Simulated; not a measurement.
Start from NbN in the rock salt structure (space group Fm-3m, No. 225; a = 4.3801 Å).

Perturbation: every Nb is replaced by Y, then cell and atoms are relaxed.

Levels (PAW): PBEsol (420 eV, no spin-orbit coupling); r2SCAN (500 eV, without spin-orbit coupling); HSE06 (420 eV, spin-orbit coupling left out).

At the geometry relaxed with PBEsol, these levels gave the following band gaps, in shuffled order: (a) 0.54 eV, (b) 1.05 eV, (c) 0.08 eV.

Task: Match each gap to its level.

Result: (a) r2SCAN; (b) HSE06; (c) PBEsol.

Single points use the geometry relaxed with PBEsol. HSE06 was sampled on its mesh, a few special points and the semilocal edge points, so its gap is an upper bound. Stability against distortions was not tested. All final runs are without spin polarisation. The zero or small gap of YN can change with the level of theory.
